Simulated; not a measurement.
Consider CdTe in the zinc blende structure (space group F-43m, No. 216; a = 6.4887 Å). Axes: x, y, z lie along the cube axes.

The values are results of an electronic-structure code, PBEsol, PAW, cutoff 420 eV, no spin-orbit coupling, not measurements.

Before the change:

- Valley order: Γ 0.65 eV; L along ⟨111⟩ 1.74 eV

Modification: a pure shear with ε_xy = ε_yx = 0.0171; the atoms relax in the strained cell.

Problem. What happens to the stress, energy relative to the base and valley order?

Solution. The stress (xx, yy, zz, yz, xz, xy; compression positive) amounts to (0.01, 0.01, 0.00, 0.00, 0.00, -0.68) GPa; the energy goes up by 2.5 meV/atom; the valley order (the lowest conduction-band minima on the path, energy above the VBM, named in the base's zone) changes from Γ 0.65 eV; L along ⟨111⟩ 1.74 eV to Γ 0.55 eV; L along [1-1-1] 1.53 eV; L along [111] 1.76 eV.

Spin-orbit coupling, missing from the scalar runs, can matter with Te. The levels and masses belong to the bands next to the band gap. No phonon test of stability was made.
